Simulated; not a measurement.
## CaAlSiH (space group P3m1, No. 156; a cell from a computed database, its experimental status unchecked)

CaAlSiH is taken in the trigonal space group P3m1 (No. 156), Pearson symbol hP4. Cell: a = 4.143 Å, b = 4.143 Å, c = 4.700 Å, α = 90.00°, β = 90.00°, γ = 120.00°. Ca on 1a is coordinated by 3 H at 2.424 Å and 3 Si at 3.143 Å and 3 Si at 3.578 Å and 3 Al at 3.216 Å and 3 Al at 3.496 Å. Al on 1c is coordinated by 1 H at 1.754 Å and 3 Si at 2.446 Å and 3 Ca at 3.216 Å and 3 Ca at 3.496 Å. Si on 1b is coordinated by 3 Al at 2.446 Å and 3 Ca at 3.143 Å and 3 Ca at 3.578 Å. H on 1c sees 1 Al at 1.754 Å and 3 Ca at 2.424 Å (tetrahedral). (Neighbours: up to the widest gap in distance over summed covalent radii, below 1.35, at either atom; cation-cation and far metal-metal contacts left out.)

Computed with PBE, without spin-orbit coupling. Settings: 9×9×7 k-points, 0.05 eV Fermi–Dirac smearing.

```yaml
volume_per_atom: 17.46 Å³
density: 2.29 g/cm³
band_gap: 0.36 eV, indirect, A → k = (0, 0.444, 0.143) in the run's primitive reciprocal basis
hole_mass: 0.37 mₑ along k, 0.32 mₑ across
Lowest conduction-band minima above the VBM: M (1/2, 0, 0) 0.37 eV; K (1/3, 1/3, 0) 0.81 eV; H (1/3, 1/3, 1/2) 1.43 eV; A (0, 0, 1/2) 1.45 eV
total_energy: -751.906 eV/atom (σ→0; compares only within this code and set-up)
```

Effective masses come from finite differences of ±0.01 Å⁻¹. Along k means along the line from Γ to the band edge. No phonon test of stability was made.
